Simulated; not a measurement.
```yaml
crystal:
  lattice:
    - [3.21849, 0.00000, 0.00000]
    - [-1.60924, 2.78729, 0.00000]
    - [0.00000, 0.00000, 5.24340]
  atoms:
    - { symbol: Ga, position: [0.00000, 0.00000, 0.99913] }
    - { symbol: N, position: [0.00000, 0.00000, 0.37587] }
    - { symbol: Ga, position: [0.66667, 0.33333, 0.49913] }
    - { symbol: N, position: [0.66667, 0.33333, 0.87587] }
```

Values marked by level come from PBE (plane waves to 420 eV, PAW); HSE06 (plane waves to 420 eV, PAW). Geometries and values that name no level are of the first. Spin–orbit coupling is left out; PBE gaps are too small against experiment. Its k-point mesh 9×9×5, Fermi–Dirac width 0.01 eV. HSE06 ran on meshes of its own (6×6×3); its edges and gaps are taken over the mesh and over extra points off it, mostly where PBE has its edges.

Which polytype is this, and how does it compare with the cubic form?

GaN 2H (hh), stacking AC, hexagonality 100 %, space group P6_3mc; -5.3 meV/atom against 3C, layer spacing over a = 0.8146 (ideal 0.8165), PBE gap 1.71 eV, HSE06 gap 2.94 eV.
